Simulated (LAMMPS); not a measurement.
LAMMPS 22 Jul 2025, classical MD, Vashishta (SiO.1990.vashishta): SiO2, 1536 atoms.

```
Property                                                                                                   Result
-----------------------------------------------  ----------------------------------------------------------------
task                                                                                                      MD, nve
potential                                                                           Vashishta, SiO.1990.vashishta
copies of the repeat unit                                                                                   4×4×4
shape (slab and sphere leave vacuum in the box)                                                              bulk
neighbor skin                                                                                                 2 Å
neigh_modify                                                                            every 1 delay 0 check yes
newton                                                                                               on (default)
atom_modify sort (bins of 2 Å where set)                                                           1000 (default)
comm_style                                                                                        brick (default)
box                                                                                          29.2 × 29.2 × 29.2 Å
start                                            generated ideal β-cristobalite lattice, warmed in an untimed run
```

All runs start from one configuration, warmed at this fixed volume for 1000 steps under a thermostat at 1200 K. The run at the shortest step has a mean temperature of 1230 K and a mean pressure of -4.3 GPa.

Each run covers about 2.0 ps at constant energy (mean temperature 1230 K at the shortest step); σ is the standard deviation over the printed steps. Each setting ran once; only counts and results are compared.

Steps tried: 0.5 fs, 1 fs, 2 fs, 2.5 fs, 4 fs, 5 fs, 8 fs, 10 fs, 16 fs, 20 fs, 32 fs.

Choose the longest time step that keeps σ(total energy)/σ(kinetic energy) under 1 %.

1 fs. The run fails or blows up at 5 fs, 8 fs, 10 fs, 16 fs, 20 fs, 32 fs.

```json
[
 {"time step": "0.5 fs", "σ(E total)/σ(E kinetic)": "0.0018", "last minus first total energy (meV/atom)": "−0.0033", "mean temperature (K)": "1230"},
 {"time step": "1 fs", "σ(E total)/σ(E kinetic)": "0.0068", "last minus first total energy (meV/atom)": "−0.016", "mean temperature (K)": "1230"},
 {"time step": "2 fs", "σ(E total)/σ(E kinetic)": "0.027", "last minus first total energy (meV/atom)": "+0.055", "mean temperature (K)": "1220"},
 {"time step": "2.5 fs", "σ(E total)/σ(E kinetic)": "0.049", "last minus first total energy (meV/atom)": "under 0.001", "mean temperature (K)": "1220"},
 {"time step": "4 fs", "σ(E total)/σ(E kinetic)": "1.2", "last minus first total energy (meV/atom)": "+12", "mean temperature (K)": "1210"},
 {"time step": "5 fs", "σ(E total)/σ(E kinetic)": "stops: Lost atoms", "last minus first total energy (meV/atom)": "—", "mean temperature (K)": "—"},
 {"time step": "8 fs", "σ(E total)/σ(E kinetic)": "stops: Lost atoms", "last minus first total energy (meV/atom)": "—", "mean temperature (K)": "—"},
 {"time step": "10 fs", "σ(E total)/σ(E kinetic)": "stops: Lost atoms", "last minus first total energy (meV/atom)": "—", "mean temperature (K)": "—"},
 {"time step": "16 fs", "σ(E total)/σ(E kinetic)": "stops: Lost atoms", "last minus first total energy (meV/atom)": "—", "mean temperature (K)": "—"},
 {"time step": "20 fs", "σ(E total)/σ(E kinetic)": "stops: Lost atoms", "last minus first total energy (meV/atom)": "—", "mean temperature (K)": "—"},
 {"time step": "32 fs", "σ(E total)/σ(E kinetic)": "stops: Lost atoms", "last minus first total energy (meV/atom)": "—", "mean temperature (K)": "—"}
]
```

The bar is a choice.
